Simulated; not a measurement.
Consider Mg in the hcp (Mg type) structure (space group P6_3/mmc, No. 194; a = 3.186 Å, c = 5.223 Å).

(Cell as relaxed with PBE.)

Levels (PAW, earlier PAW set): PBE (420 eV, spin-orbit coupling left out); r2SCAN (500 eV, no spin-orbit coupling).

Each level relaxes its own structure.

```
base                      PBE    r2SCAN
-------------------  --------  --------
volume per atom      22.96 Å³  22.63 Å³
lattice parameter a   3.186 Å   3.175 Å
band gap                 zero      zero
```

The change: every Mg is replaced by Na, then cell and atoms are relaxed.

| quantity | PBE | r2SCAN |
|---|---|---|
| shortest interatomic distance | 3.742 Å | [?] |
| band gap | zero | [?] |

**Question.** What does r2SCAN give?

**Answer.** 
- shortest interatomic distance, r2SCAN: 3.765 Å
- band gap, r2SCAN: zero

PBE's shortest interatomic distance lies 0.023 Å below r2SCAN's (0.6 %); the two agree on the band gap. Neither level is exact; r2SCAN is the comparison here, not a measurement.

Stability against distortions was not tested. This is not the structure that Na has at room temperature and ambient pressure.
